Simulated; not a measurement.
ZnCu2GeS4, point defects

Start from an 8-atom supercell of ZnCu$_{2}$GeS$_{4}$ (space group I-4, No. 82; a = 5.360 Å, c = 10.651 Å) at its relaxed geometry.

One neutral defect a cell, atoms relaxed at fixed cell.

The values are results of PBE, without spin-orbit coupling, earlier PAW set, not measurements.

```csv
change,pressure,largest displacement of a host atom from its site in the perfect cell
perfect supercell,0.0 GPa,–
"Zn on a Ge site (antisite), symmetric start",-0.7 GPa,0.06 Å
Zn vacancy,-2.9 GPa,0.02 Å
Cu interstitial (started 2.31 Å from the nearest host atom),8.3 GPa,0.18 Å
S on a Zn site (antisite),4.5 GPa,0.35 Å
```

Other magnetic orders, which the real material may have, were not ruled out. The cell is small, so the values are those of an ordered compound at a high defect concentration; dilute-limit values will differ. A case with no gap was solved on a k-mesh chosen for an insulator, which is coarse for it. Defects with a symmetric start kept the site's symmetry and may sit on a saddle; the others started slightly shaken. Seeded moments were not kept for Zn vacancy, Cu interstitial (started 2.31 Å from the nearest host atom) and S on a Zn site (antisite). Spin-polarised in the final run: Zn on a Ge site (antisite), Zn vacancy, Cu interstitial (started 2.31 Å from the nearest host atom) and S on a Zn site (antisite); the other runs are not.
